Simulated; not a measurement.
The starting structures come from a database of crystals and need not be the phases stable at ambient conditions.

 Where the default PAW files enter, the runs use the earlier of the program's two default sets.

By LDA and PBEsol, the system below comes out a metal.

```
Al2Cu
1.0
    4.10518     0.00000     0.00000
    0.00000     4.10518     0.00000
    0.00000     0.00000     2.89131
Al Cu
2 1
Direct
  0.50000   0.00000   0.50000
  0.00000   0.50000   0.50000
  0.00000   0.00000   0.00000
```

Space group of this cell: P4/mmm. The cell is taken as given; by PBEsol its mean pressure is -2.4 GPa.

G/A is the ballistic conductance per cross-sectional area of the perfect crystal, without scattering. The current runs along the normal of the first two printed vectors, the (001) plane. All runs by the program, plane waves and PAW, without spin-orbit coupling; the base is PBEsol.

```csv
run,mean pressure (GPa),"G/A, both spins (10¹⁵ S/m²)"
base,-2.4,0.89
all lengths scaled by 0.98,3.7,0.90
all lengths scaled by 1.02,-6.9,0.93
lda in place of pbesol,-5.1,0.93
"lengths across the current scaled by 0.98, ions clamped",1.6,0.93
"lengths across the current scaled by 1.02, ions clamped",-5.5,[?]
"lengths along the current scaled by 0.97, ions clamped",0.5,0.84
"lengths along the current scaled by 1.03, ions clamped",-4.7,0.95
```

Question: Some entries are withheld; supply them.

Answer: 
- lengths across the current scaled by 1.02, ions clamped, G/A, both spins (10¹⁵ S/m²): 0.88
